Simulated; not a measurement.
The reference is MgS in the rock salt structure (space group Fm-3m, No. 225; a = 5.1820 Å).

It is then changed as follows: every Mg is replaced by Ca; the structure is relaxed again.

Levels (PAW): PBEsol (420 eV, scalar-relativistic without spin-orbit coupling); r2SCAN (500 eV, without spin-orbit coupling); HSE06 (420 eV, no spin-orbit coupling).

One geometry, relaxed with PBEsol, under each level:

Notes on the quantities. hole mass: degenerate bands, along [100].

| level | band gap | lowest conduction level above the VBM at special points | electron mass | hole mass | pressure |
|---|---|---|---|---|---|
| PBEsol | 2.16 eV | X 2.16 eV; K 3.56 eV; U 3.56 eV; Γ 4.08 eV | 1.4 mₑ along k, 0.29 mₑ across (at X) | 0.22, 1.1, 1.1 mₑ (at Γ) | 0.0 kbar |
| r2SCAN | ___ | ___ | ___ | ___ | ___ |
| HSE06 | 3.33 eV | X 3.33 eV; K 4.82 eV; U 4.82 eV; Γ 5.41 eV | – | – | – |

Problem. Give the withheld r2SCAN results.

Solution. 
- r2SCAN, band gap: 2.72 eV
- r2SCAN, lowest conduction level above the VBM at special points: X 2.72 eV; K 4.15 eV; U 4.15 eV; Γ 4.65 eV
- r2SCAN, electron mass: 1.4 mₑ along k, 0.30 mₑ across (at X)
- r2SCAN, hole mass: 0.24, 1.2, 1.2 mₑ (at Γ)
- r2SCAN, pressure: 21.8 kbar

Single points use the geometry relaxed with PBEsol. Their cutoffs differ, which shifts pressures a little. HSE06 gaps are upper bounds (no full band path). Masses are band curvatures over ±0.01 Å⁻¹ around the edge. Along k means along the line from Γ to the band edge. No phonon test of stability was made.
